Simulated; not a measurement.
Structure of molten In₂₂WO₃₆ (periodic cell): The frame is taken from the liquid, at a set temperature of 2300 K (mean kinetic temperature of the stretch 2182 K), run with the CHGNet potential and a short-range wall. O atoms were pushed apart under 1.9 Å during the dynamics, to hinder bonds among them. The volume is set by the preparation, not predicted. It is a model cell: composition and starting density were chosen by hand, and all elements were melted together. Levels lie close to the Fermi energy in this frame, and no moments were tried. The stretch lasted under a few ps.

```
CELL_PARAMETERS angstrom
      9.34676     0.00000     0.00000
      0.00000     9.34676     0.00000
      0.00000     0.00000     9.34676
ATOMIC_POSITIONS crystal
  In 0.69854 0.90157 0.93636
  In 0.19783 0.58018 0.27833
  In 0.22523 0.73602 0.67182
  In 0.01337 0.88718 0.29478
  In 0.01391 0.44093 0.68661
  In 0.35118 0.94309 0.01264
  In 0.52742 0.87442 0.67139
  In 0.62270 0.23086 0.62529
  In 0.65705 0.06353 0.28901
  In 0.31305 0.08809 0.41213
  In 0.63323 0.54059 0.78904
  In 0.86149 0.57828 0.13884
  In 0.56573 0.60803 0.30429
  In 0.36055 0.42938 0.54969
  In 0.81249 0.21548 0.97604
  In 0.02746 0.89415 0.91476
  In 0.17866 0.21540 0.12131
  In 0.52238 0.31283 0.16258
  In 0.98087 0.30012 0.35555
  In 0.27616 0.53285 0.00024
  In 0.21414 0.18718 0.75759
  In 0.92230 0.06118 0.59038
  W  0.86524 0.70051 0.52327
  O  0.36444 0.63138 0.42951
  O  0.36510 0.32463 0.00836
  O  0.50957 0.40722 0.72202
  O  0.04582 0.07163 0.38418
  O  0.55388 0.89041 0.15460
  O  0.52123 0.34471 0.39150
  O  0.88030 0.89654 0.10661
  O  0.64036 0.64490 0.53566
  O  0.78898 0.36961 0.78533
  O  0.35626 0.88021 0.54300
  O  0.33273 0.22738 0.57468
  O  0.20314 0.32962 0.31939
  O  0.18328 0.07074 0.94809
  O  0.46643 0.70149 0.81109
  O  0.91486 0.50125 0.48109
  O  0.20339 0.80496 0.19390
  O  0.89271 0.69052 0.70893
  O  0.84326 0.03273 0.81194
  O  0.84342 0.89648 0.49478
  O  0.22499 0.73893 0.88811
  O  0.06028 0.70650 0.43609
  O  0.03220 0.22328 0.65191
  O  0.72419 0.39567 0.11504
  O  0.49822 0.00604 0.84070
  O  0.34661 0.08606 0.20789
  O  0.77823 0.19378 0.43870
  O  0.65353 0.11233 0.09169
  O  0.07278 0.57437 0.09659
  O  0.97850 0.21355 0.14584
  O  0.81563 0.69658 0.31195
  O  0.15495 0.53451 0.58854
  O  0.70944 0.68344 0.98421
  O  0.59930 0.04056 0.53452
  O  0.07515 0.93831 0.69803
  O  0.47461 0.55317 0.11309
  O  0.16062 0.39332 0.83087
```

These are PBE, scalar-relativistic without spin-orbit coupling (plane waves to 420 eV, PAW) values and carry that method's errors. Sampling: the zone centre alone; Fermi-Dirac width 0.1 eV; no spin polarisation. One k-point is coarse where levels lie close to the Fermi energy, as here: forces can move by some tenths of an eV/Å on a denser mesh.

What static pressure (without the ions' kinetic part) does the frame have on this sampling and cutoff?

66.8 kbar

Give the DFT forces beside those of the CHGNet potential, and the mean absolute difference of the components.


```csv
atom,Fx,Fy,Fz,Fx CHGNet,Fy CHGNet,Fz CHGNet
In1,-1.17,-0.55,2.43,-1.25,-0.42,2.37
In2,0.64,1.76,3.25,0.42,1.67,2.59
In3,0.10,1.16,-2.37,0.10,0.87,-2.18
In4,0.08,-2.01,-2.00,0.04,-2.07,-1.86
In5,-6.56,-2.03,2.54,-6.24,-1.60,2.17
In6,2.13,-2.22,1.72,2.00,-2.40,1.74
In7,0.44,-1.39,-1.59,0.40,-1.51,-1.24
In8,0.23,1.97,-0.18,0.20,1.57,-0.21
In9,0.36,-2.37,4.13,0.34,-2.45,3.81
In10,-0.94,-1.86,2.10,-0.91,-1.87,1.76
In11,3.77,5.50,3.11,3.43,5.53,3.11
In12,-1.90,0.15,-2.11,-1.62,0.15,-1.73
In13,-0.06,1.28,1.90,-0.01,1.03,1.51
In14,0.47,3.79,-1.47,0.36,3.74,-1.40
In15,0.86,1.62,-0.31,0.73,1.48,-0.33
In16,-0.06,-0.24,0.18,-0.34,-0.45,0.31
In17,4.09,0.80,-1.21,3.69,1.07,-0.99
In18,-0.71,0.80,-0.22,-0.40,0.87,-0.19
In19,-1.81,-0.48,1.29,-1.60,-0.21,1.20
In20,0.47,0.36,-3.34,0.48,0.45,-2.81
In21,1.10,-0.93,1.13,0.61,-0.76,1.05
In22,-0.50,0.22,0.42,-0.58,0.22,0.15
W23,-1.68,-2.31,-2.99,-1.21,-2.60,-3.97
O24,0.29,-1.48,-1.06,0.61,-1.46,-1.02
O25,-1.14,-1.08,0.40,-1.17,-1.26,0.23
O26,-3.78,-4.95,-2.77,-3.68,-4.79,-2.46
O27,2.05,1.74,1.18,1.99,1.83,1.23
O28,-0.23,-0.89,0.08,-0.36,-0.87,0.05
O29,0.21,0.35,-0.60,0.03,0.33,-0.44
O30,1.30,0.21,-1.45,1.39,0.41,-1.66
O31,2.48,1.05,0.33,2.05,1.00,0.31
O32,0.53,-0.70,0.06,0.49,-0.61,0.04
O33,-1.87,0.72,-0.50,-1.87,0.88,-0.71
O34,-0.16,-3.11,1.57,-0.02,-2.75,1.11
O35,-0.42,1.70,0.20,-0.28,1.31,0.27
O36,-0.62,-0.30,-0.46,-0.60,-0.51,-0.39
O37,0.76,-0.05,-1.19,0.86,-0.33,-1.19
O38,-1.18,-1.52,0.11,-1.32,-2.25,0.27
O39,0.29,0.67,-0.57,0.43,0.57,-0.64
O40,0.33,-0.41,1.75,0.44,-0.55,3.13
O41,-1.14,0.47,1.70,-1.11,0.32,2.02
O42,-1.20,-2.58,-1.21,-1.16,-1.97,-1.46
O43,-1.22,0.77,1.76,-1.41,1.19,1.74
O44,-0.83,2.07,-0.02,-0.62,2.50,0.00
O45,-0.16,1.98,-0.91,0.09,1.74,-0.69
O46,1.41,0.03,-0.16,1.39,-0.20,-0.23
O47,0.12,0.73,1.52,0.26,0.73,1.51
O48,0.60,0.40,-1.63,0.58,0.54,-1.54
O49,1.58,1.02,-0.42,1.52,1.17,-0.51
O50,-0.10,2.01,-3.22,0.07,2.35,-3.25
O51,-0.10,-1.08,-0.06,-0.12,-1.30,-0.11
O52,-3.91,0.49,-0.98,-3.80,0.39,-0.98
O53,-1.67,-0.07,-0.52,-1.87,-0.02,-0.59
O54,5.75,2.47,-1.78,5.73,2.47,-1.80
O55,0.90,-1.04,-1.06,1.12,-0.94,-1.22
O56,-0.93,-1.41,-0.49,-1.09,-0.96,-0.46
O57,2.01,-1.54,0.58,2.14,-1.33,0.75
O58,-0.71,0.09,0.77,-0.82,0.03,1.01
O59,1.44,0.22,2.64,1.43,0.04,2.79
```
(forces in eV/Å)
Mean absolute difference 0.172 eV/Å against an r.m.s. DFT component of 1.74 eV/Å.
